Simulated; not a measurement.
Worked sum: energy of the reaction between neutral defects in SiC (4H, P6₃mc)

Consider the energy of the reaction between neutral defects in SiC (4H, P6₃mc). Reaction: cell B + Si (diamond) → cell A. A negative value means that the right-hand side lies lower.

A: a supercell of 72 sites of SiC (4H, P6₃mc) with Li off the lattice sites (3 C at 1.94 Å and 6 Si at 2.22–2.33 Å); an odd number of electrons; spin state with PBE: no moments.

B: a supercell of 72 sites of SiC (4H, P6₃mc) with Li on a Si site (4 C at 2.08–2.09 Å); an odd number of electrons; spin state with PBE: net moment 1.2 μB a cell.

The program with PAW potentials; structures come from PBE relaxations, nuclei static, no net charge. The program runs with its default PAW set. Other levels take these structures. The lattices are those relaxed with PBE, so at other levels the solids can be strained, which adds to the spread. Larger cells are relaxed from a start prepared with the learned potential CHGNet, on a coarser mesh till forces fall under 0.03 eV/Å, which some starts already meet. A dispersion term (D3(BJ), or D4 for r2SCAN) was computed beside these levels and is taken off wherever the name lacks it. The PAW files were made for PBE and serve at the other functionals too. Space groups of crystals are read within 0.01 Å. No search over spin orders was made beyond those shown. Cell B has symmetry P3m1 within 0.02 Å and got no random move, so less symmetric positions, which may lie lower, weren't tried.

Total energies of the cells in eV, at zero smearing width. They compare only within one column; the weights balance every element.

```json
[
 {"cell": "A: SiC:Li_i", "atoms": "73", "weight": "+1", "PBE": "-32139.92041", "PBEsol": "-31474.11155"},
 {"cell": "B: SiC:Li_Si", "atoms": "72", "weight": "−1", "PBE": "-31501.37965", "PBEsol": "-30849.34237"},
 {"cell": "Si (diamond)", "atoms": "2", "weight": "−1/2", "PBE": "-1271.61962", "PBEsol": "-1242.97967"}
]
```

PBE: (-32139.92041) − (-31501.37965) − 1/2 × (-1271.61962) = -2.731 eV.

PBEsol: (-31474.11155) − (-30849.34237) − 1/2 × (-1242.97967) = -3.279 eV.

What follows from the PBE value: Per mole of the reaction as written, -2.731 eV × 96.485 = -263.5 kJ.
